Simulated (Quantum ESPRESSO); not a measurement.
**A self-consistent single point of KNbO3 (Pm-3m, 5 atoms in the cell) with Quantum ESPRESSO**

Method of the run: PBE, PseudoDojo standard norm-conserving (PBE) pseudopotentials (plane waves; Quantum ESPRESSO).

Input:

```fortran
&CONTROL
    calculation = 'scf'
    prefix = 'KNbO3'
    outdir = './work'
    pseudo_dir = './'
    tprnfor = .true.
    tstress = .true.
/
&SYSTEM
    ibrav = 0
    nat = 5
    ntyp = 3
    ecutwfc = 85
    occupations = 'fixed'
    nbnd = 22
/
&ELECTRONS
    conv_thr = 1e-10
/
ATOMIC_SPECIES
K     39.0983  K.upf
Nb    92.9064  Nb.upf
O     15.9990  O.upf
ATOMIC_POSITIONS {alat}
K     0.0000000000    0.0000000000    0.0000000000
Nb    0.5000000000    0.5000000000    0.5000000000
O     0.0000000000    0.5000000000    0.5000000000
O     0.5000000000    0.0000000000    0.5000000000
O     0.5000000000    0.5000000000    0.0000000000
K_POINTS {automatic}
8 8 8  0 0 0
CELL_PARAMETERS {angstrom}
   4.0593990000     0.0000000000     0.0000000000
   0.0000000000     4.0593990000     0.0000000000
   0.0000000000     0.0000000000     4.0593990000
```

Output (repeated stretches shortened):

```
     Message from routine setup:
     using ibrav=0 with symmetry is DISCOURAGED, use correct ibrav instead
     G-vector sticks info
     --------------------
     sticks:   dense  smooth     PW     G-vecs:    dense   smooth      PW
     Sum        1597    1597    465                47833    47833    7441

     bravais-lattice index     =            0
     lattice parameter (alat)  =       7.6712  a.u.
     unit-cell volume          =     451.4211 (a.u.)^3
     number of atoms/cell      =            5
     number of atomic types    =            3
     number of electrons       =        40.00
     number of Kohn-Sham states=           22
     kinetic-energy cutoff     =      85.0000  Ry
     charge density cutoff     =     340.0000  Ry
     scf convergence threshold =      1.0E-10
     mixing beta               =       0.7000
     number of iterations used =            8  plain     mixing
     Exchange-correlation= PBE
                           (   1   4   3   4   0   0   0)

     crystal axes: (cart. coord. in units of alat)
               a(1) = (   1.000000   0.000000   0.000000 )
               a(2) = (   0.000000   1.000000   0.000000 )
               a(3) = (   0.000000   0.000000   1.000000 )

     reciprocal axes: (cart. coord. in units 2 pi/alat)
               b(1) = (  1.000000  0.000000  0.000000 )
               b(2) = (  0.000000  1.000000  0.000000 )
               b(3) = (  0.000000  0.000000  1.000000 )

     ./K.upf
     Pseudo is Norm-conserving + core correction, Zval =  9.0
     Using radial grid of 2222 points,  6 beta functions with:

     ./Nb.upf
     Pseudo is Norm-conserving + core correction, Zval = 13.0
     Using radial grid of 1680 points,  6 beta functions with:

     ./O.upf
     Pseudo is Norm-conserving + core correction, Zval =  6.0
     Using radial grid of  936 points,  5 beta functions with:

     atomic species   valence    mass     pseudopotential
     K                 9.00    39.09830     K ( 1.00)
     Nb               13.00    92.90640     Nb( 1.00)
     O                 6.00    15.99900     O ( 1.00)

     48 Sym. Ops., with inversion, found

   Cartesian axes

     site n.     atom                  positions (alat units)
         1        K      tau(   1) = (   0.0000000   0.0000000   0.0000000  )
         2        Nb     tau(   2) = (   0.5000000   0.5000000   0.5000000  )
         3        O      tau(   3) = (   0.0000000   0.5000000   0.5000000  )
         4        O      tau(   4) = (   0.5000000   0.0000000   0.5000000  )
         5        O      tau(   5) = (   0.5000000   0.5000000   0.0000000  )

     number of k points=    35
                       cart. coord. in units 2pi/alat
        k(    1) = (   0.0000000   0.0000000   0.0000000), wk =   0.0039062
        k(    2) = (   0.0000000   0.0000000   0.1250000), wk =   0.0234375
        k(    3) = (   0.0000000   0.0000000   0.2500000), wk =   0.0234375
   [... 32 lines left out ...]

     Dense  grid:    47833 G-vectors     FFT dimensions: (  45,  45,  45)

     Initial potential from superposition of free atoms

     starting charge      39.9784, renormalised to      40.0000

     Self-consistent Calculation

     iteration #  1     ecut=    85.00 Ry     beta= 0.70
     Davidson diagonalization with overlap
     ethr =  1.00E-02,  avg # of iterations =  2.0

     total energy              =    -282.99061412 Ry
     estimated scf accuracy    <       2.58644261 Ry

     iteration #  2     ecut=    85.00 Ry     beta= 0.70
     Davidson diagonalization with overlap
     ethr =  6.47E-03,  avg # of iterations =  6.0

     total energy              =    -281.61881820 Ry
     estimated scf accuracy    <      14.25776672 Ry

     iteration #  3     ecut=    85.00 Ry     beta= 0.70
     Davidson diagonalization with overlap
     ethr =  6.47E-03,  avg # of iterations =  4.9

     total energy              =    -284.37402162 Ry
     estimated scf accuracy    <       0.24899081 Ry

   [... 12 blocks of this kind left out ...]

     iteration # 16     ecut=    85.00 Ry     beta= 0.70
     Davidson diagonalization with overlap
     ethr =  3.14E-11,  avg # of iterations =  2.2

     total energy              =    -284.35212888 Ry
     estimated scf accuracy    <          4.9E-09 Ry

     iteration # 17     ecut=    85.00 Ry     beta= 0.70
     Davidson diagonalization with overlap
     ethr =  1.24E-11,  avg # of iterations =  3.8

     End of self-consistent calculation

          k = 0.0000 0.0000 0.0000 (  6031 PWs)   bands (ev):

   -47.1639 -23.1993 -23.1993 -23.1993 -19.4327  -9.0653  -8.6244  -8.6244
    -2.9633  -2.9633  -2.9633   5.6836   5.6836   5.6836   6.9351   6.9351
     6.9351   7.2671   7.2671   7.2671   9.4040   9.4040

          k = 0.0000 0.0000 0.1250 (  5975 PWs)   bands (ev):

   -47.1637 -23.2159 -23.1988 -23.1988 -19.4296  -9.0306  -8.6216  -8.5459
    -2.9588  -2.9588  -2.9470   5.3286   5.6647   5.6647   6.6934   6.6934
     6.8644   6.8725   7.1938   7.1938   9.4184   9.8524

   [... 33 blocks of this kind left out ...]

     highest occupied, lowest unoccupied level (ev):     7.9247    9.4040

!    total energy              =    -284.35212888 Ry
     estimated scf accuracy    <          9.3E-11 Ry

     The total energy is the sum of the following terms:
     one-electron contribution =     -75.23201411 Ry
     hartree contribution      =      58.55801119 Ry
     xc contribution           =     -63.94557171 Ry
     ewald contribution        =    -203.73255425 Ry

     convergence has been achieved in  17 iterations

     Forces acting on atoms (cartesian axes, Ry/au):

     atom    1 type  1   force =     0.00000000    0.00000000    0.00000000
   [... zero for the other atoms too ...]

     Total force =     0.000000     Total SCF correction =     0.000000

          total   stress  (Ry/bohr**3)                   (kbar)     P=      -43.29
  -0.00029428   0.00000000   0.00000000          -43.29        0.00        0.00
   0.00000000  -0.00029428   0.00000000            0.00      -43.29        0.00
   0.00000000   0.00000000  -0.00029428            0.00        0.00      -43.29

   JOB DONE.
```

The run converged in 17 iterations.

The starting cell comes from a database of computed structures (which also holds hypothetical and non-ambient phases and stackings), without a prior relaxation at this level. Its lattice was rescaled by a random factor within 2.5 % of one. With a pressure of about -4 GPa the cell is away from its equilibrium volume at this level.

Cost on one core of a shared machine: roughly 2 min.
